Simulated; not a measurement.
The reference is SrO in the rock salt structure (space group Fm-3m, No. 225; a = 5.122 Å).

Calculations: PBEsol (PAW; 420 eV plane waves; no spin polarisation, no spin-orbit coupling).

Carriers are added at fixed cell with a uniform background; the Fermi–Dirac width is that of 300 K.

One change was made to it. Results:

The Fermi level relative to the doped band's edge (positive inside the band; to 0.05 eV) amounts to +0.10 eV; the gap between the host's bands increases by 0.348 eV, from 3.20 eV to 3.54 eV; the gap character is still indirect, Γ → X.

Problem. Which of these changes matches the shifts?
A. holes 3.0×10^21 cm⁻³
B. holes 5.0×10^21 cm⁻³
C. holes 7.0×10^20 cm⁻³

Solution. B, holes 5.0×10^21 cm⁻³. For comparison, the gap between the host's bands in the other runs: holes 7.0×10^20 cm⁻³ gives 3.24 eV; holes 3.0×10^21 cm⁻³ gives 3.40 eV. The Fermi level alone doesn't tell A from B, as it is +0.10 eV in both; the gap does.

Carriers are added with a uniform compensating background; total energy and stress of such cells depend on the potential's zero and are not compared; many-body gap narrowing is missing at this level. Holes this dense in O 2p bands can polarise their spins, which was not tried here. Whether these cells are dynamically stable was not tested.
